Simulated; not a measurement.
## Convergence test for KNbO₃ (P4mm, 5 atoms in the cell)

```
CELL_PARAMETERS angstrom
      3.97966     0.00000     0.00000
      0.00000     3.97966     0.00000
      0.00000     0.00000     4.07618
ATOMIC_POSITIONS crystal
  K  0.50000 0.50000 0.49995
  Nb 0.00000 0.00000 0.01492
  O  0.50000 0.00000 0.97414
  O  0.00000 0.50000 0.97414
  O  0.00000 0.00000 0.47165
```

Method: LDA (PW92), default PAW files made with PBE (plane waves).

The starting cell comes from a database of computed structures (which also holds hypothetical and non-ambient phases and stackings), without a prior relaxation at this level. Its lattice was rescaled by a random factor within 2.5 % of one. In the base run, with a pressure of about -6 GPa the cell is away from its equilibrium volume at this level. The program's pressure includes its estimate of the finite-basis (Pulay) stress.

Held fixed: basis.ecutwfc = 420 eV; hamiltonian.xc = lda; hamiltonian.pseudopotentials = {kind: paw} (the program's default PAW files); scf.occupations.method = fixed.

ΔF is the free energy per atom less that of the last row (20 20 20).

The series runs over kpoints.mp_grid.grid = 2 2 2; 3 3 3; 4 4 4; 5 5 5; 6 6 6; 7 7 7; 8 8 8; 9 9 9; 11 11 11; 13 13 13; 16 16 16; 20 20 20.

Task: From which setting on does the energy stay within 5 meV/atom of the last one?

Result: From kpoints.mp_grid.grid = 4 4 4 on; the one before it is off by 14 meV/atom.

Task: From which setting on does the largest force stay within 0.005 eV/Å of the last one?

Result: From kpoints.mp_grid.grid = 5 5 5 on; the one before it is off by 0.019 eV/Å. The value it settles on is 0.146 eV/Å at this level of theory and with the other settings as held.

| kpoints.mp_grid.grid | ΔF (meV/atom) | pressure (GPa) | largest force (eV/Å) | gap on the mesh (eV) | k-points |
|---|---|---|---|---|---|
| 2 2 2 | 130.4 | -5.05 | 3.040 | 1.334 | 6 |
| 3 3 3 | 13.8 | -6.01 | 0.586 | 1.885 | 6 |
| 4 4 4 | 1.60 | -6.08 | 0.164 | 1.524 | 18 |
| 5 5 5 | 0.16 | -6.07 | 0.146 | 1.697 | 18 |
| 6 6 6 | 0.03 | -6.07 | 0.145 | 1.527 | 40 |
| 7 7 7 | -0.02 | -6.06 | 0.145 | 1.619 | 40 |
| 8 8 8 | 0.01 | -6.06 | 0.146 | 1.527 | 75 |
| 9 9 9 | -0.01 | -6.06 | 0.146 | 1.585 | 75 |
| 11 11 11 | 0.00 | -6.06 | 0.146 | 1.566 | 126 |
| 13 13 13 | 0.00 | -6.06 | 0.146 | 1.555 | 196 |
| 16 16 16 | 0.00 | -6.06 | 0.146 | 1.527 | 405 |
| 20 20 20 | 0.00 | -6.06 | 0.146 | 1.527 | 726 |

Gaps are taken between levels on the mesh.

Left out of this page: 1 run of the series unsound by tests on forces, stress, charge or solver warnings.

Keys are those of the program.
